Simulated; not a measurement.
## Worked energetics: Si(100)-2x1:H with two OH

System: Si(100)-2x1:H with two OH, 5 layers in a 7.7 x 15.3 Å surface cell, sampled on 2x1x1. Calculation: PBE-D3(BJ) (plane waves to 420 eV, PAW). The slab states were run without spin polarisation. Saddle heights at 0 K without zero-point terms (NEB or saddle search) between ends relaxed from single starting guesses; cell and mesh not converged. The saddle order is not shown.

Step: the surface fragment of SiCl4 exchanges a second ligand with a neighbouring O-H group, starting from the surface left by an earlier step (SiCl4 exchanges a ligand with a surface O-H group and HCl forms), after HCl has left.

Total energies of the cell in eV (only differences have meaning):

```
state               energy (eV)
------------------  -----------
start                -30819.670
top of the barrier   -30818.394
end                  -30819.379
```

### Question
Work out the barrier, the reaction energy, the back barrier, the rate at 573 K and the temperature at which it reaches one per second, for an assumed prefactor of 1e13 per second.

### Answer
Barrier = -30818.394 - (-30819.670) = 1.28 eV. Reaction energy = -30819.379 - (-30819.670) = +0.29 eV. Back barrier = -30818.394 - (-30819.379) = 0.99 eV.
With an assumed prefactor of 1e13 per second, the rate at 573 K (kT = 0.0494 eV) is 1e13 x exp(-1.28 / 0.0494) = about 10^1.7 per second, and it reaches one per second at T = 1.28 / (8.617e-5 x ln 1e13) = about 500 K. At the top of the barrier the O-H bond is still whole (0.98 Å) while the new O-Si bond is forming (2.08 Å), so the hydrogen passes to chlorine only after the top, and its tunnelling should matter little for this barrier. Zero-point energy is left out.
